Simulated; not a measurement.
## Effect of Sb → Ga on Sb

The parent structure is Sb in the A7 type structure (space group R-3m, No. 166; a = 4.2685 Å, c = 10.7177 Å (hexagonal axes)).

The change: full substitution Sb → Ga, then cell and atoms are relaxed.

Level of theory: DFT with PBEsol-D3(BJ), PAW potentials and a 420 eV plane-wave cutoff, no SOC. Settings: 18×18×18 k-points, 0.05 eV Fermi–Dirac smearing, for the changed cell.

```csv
quantity,base,changed,shift
volume per atom,28.19 Å³,17.32 Å³,-10.87 Å³
density,7.17 g/cm³,6.69 g/cm³,-0.488 g/cm³
space group,R-3m (No. 166),R-3m (No. 166),–
shortest interatomic distance,2.910 Å,2.661 Å,-0.2497 Å
band gap,zero,zero,–
```

Spin-orbit coupling, missing from the scalar runs, can matter with Sb. No phonon test of stability was made. On relaxing, Ga left the A7 type, though the space group stays R-3m: it has one atom per primitive cell instead of two, with six equally near neighbours instead of three near and three farther ones. This is not the structure that Ga has at room temperature and ambient pressure.
